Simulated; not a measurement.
A structure of (Ba,Sr)TiO3 alloy cell BaSrTi2O6 (tetragonal polar perovskite start) off equilibrium:

```xyz
20
Lattice="3.9540 3.9487 4.1725 -3.9540 3.9487 -4.1725 -3.9540 3.9487 4.1725" Properties=species:S:1:pos:R:3 pbc="T T T"
Ti    -1.9770     5.8983     2.3852
Ti    -1.9770     5.9479    -1.7873
Ti    -1.9770     1.9496    -1.7873
Ti    -5.9310     5.9479    -1.7873
Ba    -3.9540     3.9487     0.2155
Sr    -3.9540     3.9487    -3.8112
Ba     0.0000     3.9487     0.2155
Sr    -3.9540     7.8975     0.3612
O     -3.9540     5.9400     2.1716
O      0.0000     1.9574     2.1716
O      0.0000     5.9400     2.1716
O      0.0000     5.9062     6.3441
O     -1.9770     3.9487     2.1250
O     -5.9310     7.8975     2.2061
O     -1.9770     7.8975     6.2975
O     -1.9770     7.8975     2.2061
O     -1.9770     5.8205     4.2141
O     -1.9770     6.0257     0.0416
O     -1.9770     1.8718     0.0416
O     -5.9310     6.0257     0.0416
```

Computed with PBE (plane waves to 420 eV, PAW). Scalar-relativistic, without spin–orbit coupling; the runs are not spin-polarised. Its k-point mesh 4×4×4, Fermi–Dirac width 0.01 eV.

Question: What forces act on the atoms (eV/Å, in the order given), and what is the pressure?

Answer: 
| atom | Fx | Fy | Fz |
|---|---|---|---|
| Ti1 | 0.000 | -0.017 | 0.171 |
| Ti2 | 0.000 | 0.017 | 0.171 |
| Ti3 | 0.000 | -0.017 | 0.171 |
| Ti4 | 0.000 | 0.017 | 0.171 |
| Ba5 | 0.000 | 0.000 | -0.020 |
| Sr6 | 0.000 | 0.000 | 0.000 |
| Ba7 | 0.000 | 0.000 | -0.020 |
| Sr8 | 0.000 | 0.000 | 0.000 |
| O9 | 0.000 | 0.012 | 0.011 |
| O10 | 0.000 | -0.012 | 0.011 |
| O11 | 0.000 | 0.012 | 0.011 |
| O12 | 0.000 | -0.012 | 0.011 |
| O13 | 0.000 | 0.000 | -0.004 |
| O14 | 0.000 | 0.000 | 0.069 |
| O15 | 0.000 | 0.000 | -0.004 |
| O16 | 0.000 | 0.000 | 0.069 |
| O17 | 0.000 | 0.047 | -0.204 |
| O18 | 0.000 | -0.047 | -0.204 |
| O19 | 0.000 | 0.047 | -0.204 |
| O20 | 0.000 | -0.047 | -0.204 |

Pressure: -1.58 GPa.
